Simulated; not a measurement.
Run on C (P6_3/mmc, 4 atoms in the cell): relaxation of cell and atoms.

Level of theory: PBE-D3BJ, PAW files (plane waves).

```xyz
4
Lattice="2.4207 0.0000 0.0000 -1.2103 2.0964 0.0000 0.0000 0.0000 7.6556" Properties=species:S:1:pos:R:3 pbc="T T T"
C      0.0000     0.0000     1.9139
C      0.0000     0.0000     5.7417
C      0.0000     1.3976     1.9139
C      1.2103     0.6988     5.7417
```

Reference input (self-consistent single point, DFT, PBE, plane waves, PAW files): basis.ecutwfc = 420 eV; kpoints.mp_grid.grid = 15 15 5; hamiltonian.xc = pbe; hamiltonian.pseudopotentials = {kind: paw} (an earlier, softer set of the program's PAW files); scf.occupations.method = cold; scf.occupations.width = 0.1 eV. This run's input differs from it in these lines:

```diff
@@ -17,2 +17,3 @@
   xc: pbe
+  dispersion: d3bj
   pseudopotentials: { paw: { folder: ./paw }, kind: paw }
@@ -20,2 +21,4 @@
   occupations: { method: cold, width: 0.1 }
+relax:
+  cell: {}
 output:
```

Output, abridged:

```
   [... SCF lines of the steps left out ...]
relax step   1: F+E_penalty+E_count = -1004.19877895 eV  Δ(F+E_penalty+E_count) = +0.000e0 eV  max|allowed force component| = 4.071e-16 eV/Å  Δτ_max = 0.0000 Å  P = +14.627 GPa  Ω = 38.849 Å³  (7 SCF iters, dr2 threshold 1.00e-7 eV, accepted)
relax step   2: F+E_penalty+E_count = -1004.31021419 eV  Δ(F+E_penalty+E_count) = -1.114e-1 eV  max|allowed force component| = 6.291e-16 eV/Å  Δτ_max = 0.0000 Å  P = +3.785 GPa  Ω = 38.227 Å³  energy of the carried Pulay correction = +1.714e-3 eV  [...]
   [... lines left out ...]
relax step   7: F+E_penalty+E_count = -1004.33875160 eV  Δ(F+E_penalty+E_count) = -1.030e-3 eV  max|allowed force component| = 3.146e-16 eV/Å  Δτ_max = 0.0000 Å  P = +0.007 GPa  Ω = 35.442 Å³  energy of the carried Pulay correction = +7.528e-4 eV  [...]
relax step   8: F+E_penalty+E_count = -1004.33811282 eV  Δ(F+E_penalty+E_count) = +6.388e-4 eV  max|allowed force component| = 3.978e-16 eV/Å  Δτ_max = 0.0000 Å  P = -0.020 GPa  Ω = 35.442 Å³  stress off target by 2.54e-2 GPa  SCF on the basis [...]
basis re-selected at this cell: Δ(F+E_penalty+E_count) = +6.388e-4 eV, ΔP = -0.027 GPa vs the last step
the relaxation is at rest under the 24 symmetry operations that the run kept from its start: a minimum is not shown …
Stability not checked (fill_not_monotonic)
Free energy (F): -1004.338113 eV
Internal energy: -1004.337595 eV  (E = F + TS)
   [... lines left out ...]
Fermi energy:    6.966770 eV
  cell:  # Å, volume = 35.4418 Å³
   [... lines left out ...]
    - [-1.232511271576805, 2.134772143272349, 0.0]
    - [0.0, 0.0, 6.735095437921862]
  atoms:
    - { symbol: C, position: [-4.01129593180073e-32, -5.879715638247812e-32, 0.25] }
    - { symbol: C, position: [1.264272700990927e-32, 5.095753553148104e-32, 0.7500000000000001] }
    - { symbol: C, position: [0.3333333333333333, 0.6666666666666666, 0.25] }
    - { symbol: C, position: [0.6666666666666666, 0.3333333333333333, 0.7500000000000001] }
```

The run converged. 

Summary of the result:
| Item | Result |
|---|---|
| Free energy E − TS (on the zero of these files) | -1004.3381 eV |
| Fermi level (on the code's own zero) | 6.97 eV |
| Pressure | -0.02 GPa |
| Dispersion energy | -0.623 eV |
| Final cell | a = b = 2.465 Å, c = 6.735 Å, α = β = 90.00°, γ = 120.00° |
| Final volume per atom | 8.86 Å³ |
| Relaxation steps | 8 |

The starting cell comes from a database of computed structures (which also holds hypothetical and non-ambient phases and stackings), without a prior relaxation at this level. Its lattice was rescaled by a random factor within 2.5 % of one. The relaxation keeps the symmetry of its start, so its end need not be a minimum. The program's pressure includes its estimate of the finite-basis (Pulay) stress.

Cost on one core of a shared machine: roughly 40 s.

Keys are those of the program.
